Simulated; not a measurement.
Base system: NbAs (space group I4_1md, No. 109; a = 3.439 Å, c = 11.593 Å).

The other end (x = 1) is NbB (space group I4_1md, No. 109; a hypothetical phase, not in the database extracts checked): 12.67 Å³/atom, gap zero; this end may not be an ambient phase.

Level of theory: PBEsol, scalar-relativistic without spin-orbit coupling.

Base values:

The shortest interatomic distance is 2.603 Å and the band gap comes out as zero.

It is then changed as follows: B replaces 50.0 % of the As, ordered in a cell of 8 atoms (starting symmetry Pc) and fully relaxed.

Tabulated Pauling electronegativity and covalent radius: As 2.18, 1.19 Å; B 2.04, 0.84 Å.

Starting cell:

```xyz
8
Lattice="-3.2829 3.2829 0.0000 -3.2829 -3.2829 0.0000 1.6414 -1.6414 5.5328" Properties=species:S:1:pos:R:3 pbc="T T T"
Nb    -4.9243    -1.6414     5.5189
Nb    -1.6414    -1.6414     5.5189
Nb    -3.2829    -1.6414     2.7525
Nb    -3.2829     1.6414     2.7525
As    -3.2829    -3.2829     4.6172
B     -3.2829     0.0000     4.6172
B     -4.9243     0.0000     1.8508
As    -1.6414     0.0000     1.8508
```

### Question
Predict the new shortest interatomic distance, band gap, mixing energy and deviation of the volume from the linear.

### Answer
The shortest interatomic distance decreases by 0.2883 Å (2.603 Å → 2.314 Å); the band gap is still zero; the mixing energy is +0.14 eV/atom (to 0.01 eV only: unlike meshes or grids) (against an end that may be hypothetical); the deviation of the volume from the linear (Vegard-type) interpolation comes out as +2.1 %.

These are small ordered cells, not random alloys; other orderings at the same x differ. Stability against distortions was not tested. The final runs are not spin-polarised. The zero or small gap of NbAs and NbB can change with the level of theory.
